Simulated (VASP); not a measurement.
# CaF2: stress against strain

CaF2 (fluorite, Fm-3m, 13.323 Å³/atom and stress up to 0.11 GPa in the relaxed cell, cube axes along x, y and z) under a strain ε along a cube axis (axis z), the other axes held. PBEsol in VASP (plane waves, PAW), 600 eV, 10×10×10 Γ-centred mesh, Gaussian smearing 0.05 eV; ions are relaxed, or left where forces stay under 0.02 eV/Å, within the symmetry of each cell. Stress is positive for a compressed cell.

Here s stands for strain and y for stress zz.

```
strain (%)  stress zz (GPa)
----------  ---------------
-3.00                     ?
-1.50                  2.46
-1.00                  1.59
-0.50                  0.73
0.00                  -0.11
0.50                  -0.93
1.00                  -1.73
1.50                  -2.52
```

Fit y of the 7 rows that show it with a straight line. Means: s 0, y -0.073. About the means, the sum of products is -11.620 and the sum of squares of s is 7.0000; the slope is their ratio. Least squares gives y = -0.073 - 1.6600·s. Residuals (row less fit): 0.043, 0.003, -0.027, -0.037, -0.027, 0.003, 0.043; standard error 0.036 (degrees of freedom: 5). The slope gives the elastic constant C11 = 166 ± 1 GPa (± standard error of the fit, which holds the terms cut off).

Task: What does the fit predict for y at s = -3.00, and how far is the calculated value from it?

Result: y = -0.073 - 1.6600 × (-3.0) = 4.907 GPa. The calculation gives 5.22 GPa, 0.313 GPa above the prediction (4.0 % of the range of y in the table). The row lies outside the fitted rows, so this is an extrapolation. From the scatter of the fitted rows alone, a prediction at this place has a standard error of 0.056 GPa, so the miss is 5.6 times that.

A polynomial of degree 2 through the 12 other runs of the series gives 5.20 there, so most of the miss is curvature that the fit leaves out. Rows are the converged runs of the series near zero and its far end, less any whose ions stayed unrelaxed beside relaxed ones; series whose fitted rows scatter by over a few per cent of the range, as at a crossing or softening among them, aren't shown in this form. Most that stay on the fit to the last digits aren't either.
